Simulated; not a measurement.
**Na2S: band gap against strain**

Na2S (antifluorite, Fm-3m, 23.611 Å³/atom at rest, cube axes along x, y and z) under a strain ε along a cube axis (axis z), the other axes held. PBE in a plane-wave DFT program (PAW, default set), 420 eV, 9×9×9 Γ-centred mesh, Fermi-Dirac smearing 0.05 eV; ions are relaxed within the symmetry of each cell. Gaps are the smallest over the k-mesh and a band path, without spin-orbit coupling; in all rows the valence edge lies at Γ and the conduction edge at Γ.

Here s stands for strain and Eg for gap.

| strain (%) | gap (eV) |
|---|---|
| -3.00 | ? |
| -1.50 | 2.478 |
| -1.00 | 2.468 |
| -0.50 | 2.458 |
| 0.00 | 2.447 |

Task: Fit Eg against s with a straight line, and predict the withheld value at s = -3.00.

Result: Means: s -0.75000, Eg 2.4627. About the means, the sum of products is -0.025750 and the sum of squares of s is 1.2500; the slope is their ratio. Least squares gives Eg = 2.4473 - 0.02060·s. Residuals (row less fit): -0.0002, 0.0001, 0.0004, -0.0003; standard error 0.0004 (degrees of freedom: 2). Over these rows the gap moves by -2.1 ± 0.03 eV per unit strain. At the withheld row, Eg = 2.4473 - 0.02060 × (-3.0) = 2.5091 eV. The calculation gives 2.510 eV, 0.0009 eV above the prediction (1.4 % of the range of Eg in the table). The row lies outside the fitted rows, so this is an extrapolation. The fitted rows scatter only by rounding.

Rows are the converged runs of the series near zero and its far end; series whose fitted rows scatter by over a few per cent of the range, as at a crossing or softening among them, aren't shown in this form. Most that stay on the fit to the last digits aren't either.
